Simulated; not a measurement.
Start from Nb in the bcc (W type) structure (space group Im-3m, No. 229; relaxed with 0.1 eV smearing).

```
CELL_PARAMETERS angstrom
     -1.65223     1.65223     1.65223
      1.65223    -1.65223     1.65223
      1.65223     1.65223    -1.65223
ATOMIC_POSITIONS crystal
  Nb 0.00000 0.00000 0.00000
```

Cartesian axes are those of the cell as printed.

The values are results of r2SCAN, PAW, 500 eV (no spin-orbit coupling), not measurements.

For the base:

* **Pressure**: 0.0 GPa
* **Shortest interatomic distance**: 2.862 Å

It is then changed as follows: the cell is stretched by 2.50 % along z with no lateral relaxation; the atoms relax in the strained cell.

Q: How does this affect the energy relative to the base?

A: The energy grows by 8.5 meV/atom.

Q: Predict the new pressure.

A: The pressure (mean of the normal stresses, compression positive) goes from zero to -4.1 GPa.

No phonon test of stability was made. All final runs are without spin polarisation.
